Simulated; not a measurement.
A structure of (Mg,Cd)S alloy cell CdMgS2 (zinc blende start) off equilibrium:

```xyz
16
Lattice="0.0000 5.8265 5.8265 5.8265 0.0000 5.8265 5.8247 5.8247 0.0018" Properties=species:S:1:pos:R:3 pbc="T T T"
Mg     0.0100     0.0100    -0.0100
Cd     2.8946     2.8946     0.0187
Mg     2.9232     0.0100     2.9033
Cd     5.8078     2.8946     2.9319
Mg     0.0100     2.9232     2.9033
Cd     2.8946     5.8078     2.9319
Mg     2.9232     2.9232     5.8165
Cd     5.8078     5.8078     5.8452
S      1.4197     1.4197     1.4936
S      4.4133     4.4133     1.4132
S      4.3329     1.4197     4.4068
S      7.3265     4.4133     4.3264
S      1.4197     4.3329     4.4068
S      4.4133     7.3265     4.3264
S      4.3329     4.3329     7.3200
S      7.3265     7.3265     7.2396
```

Method: PBE (plane waves to 420 eV, PAW). Scalar-relativistic, without spin–orbit coupling. Its k-point mesh 4×4×4, Fermi–Dirac width 0.01 eV.

Problem. What forces act on the atoms (eV/Å, in the order given), and what is the pressure?

Solution. 
| atom | Fx | Fy | Fz |
|---|---|---|---|
| Mg1 | 0.014 | 0.014 | -0.014 |
| Cd2 | 0.056 | 0.056 | -0.056 |
| Mg3 | 0.014 | 0.014 | -0.014 |
| Cd4 | 0.056 | 0.056 | -0.056 |
| Mg5 | 0.014 | 0.014 | -0.014 |
| Cd6 | 0.056 | 0.056 | -0.056 |
| Mg7 | 0.014 | 0.014 | -0.014 |
| Cd8 | 0.056 | 0.056 | -0.056 |
| S9 | -0.025 | -0.025 | 0.025 |
| S10 | -0.045 | -0.045 | 0.045 |
| S11 | -0.025 | -0.025 | 0.025 |
| S12 | -0.045 | -0.045 | 0.045 |
| S13 | -0.025 | -0.025 | 0.025 |
| S14 | -0.045 | -0.045 | 0.045 |
| S15 | -0.025 | -0.025 | 0.025 |
| S16 | -0.045 | -0.045 | 0.045 |

Pressure: -0.40 GPa.
